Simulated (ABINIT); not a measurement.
A short convergence ladder for Rb (Im-3m, 1 atom in the cell)

```xyz
1
Lattice="-2.8335 2.8335 2.8335 2.8335 -2.8335 2.8335 2.8335 2.8335 -2.8335" Properties=species:S:1:pos:R:3 pbc="T T T"
Rb     0.0000     0.0000     0.0000
```

Base method: LDA (PW92), PAW (JTH v2.0 LDA PAW) (plane waves; ABINIT).

Base settings: pseudos = [Rb.LDA_PW-JTH.xml]; ecut = 40 Ry; pawecutdg = 80 Ry; occopt = 3; tsmear = 0.00367493 Ha; ngkpt = 5 5 5; nshiftk = 1; shiftk = 0 0 0; potentials = JTH v2.0 LDA PAW; nband = 10.

The count of work is k-points × plane waves × bands × iterations; it is no time. Core times come from one kind of shared machine, to one figure; runs under 30 s give none.

**The size of a vacancy's supercell**

On Rb (Im-3m, 2 atoms in the cell), and larger cells.

Steps: 2 x 1 x 1 supercell, one Rb atom taken out, nothing relaxed; 2 x 2 x 1 supercell, one Rb atom taken out, nothing relaxed; and so on, with the mesh thinned in proportion.

Only quantities that move along the ladder and can be compared are tabulated.

These are the values that this program gave, and no reference: the one-centre exchange-correlation terms come from a truncated expansion.

```csv
atoms,unrelaxed vacancy energy (eV),count of work / last,core time / last (rough)
2,0.277,0.10,–
4,0.341,0.22,0.1
8,0.394,0.25,0.2
12,0.387,1.0,1
```

Smallest size that holds the unrelaxed vacancy energy within 0.02 eV of the last step, with all finer ones: 8, at 0.25 of the last step's count of work and about 0.2 of the last step's time; the step before is off by 0.046 eV.

On the base run: the starting cell has typed, rounded lattice constants, without a prior relaxation at this level. Its lattice was rescaled by up to half a per cent.

Left out of this page: 1 run of the series with a known weakness of the program.
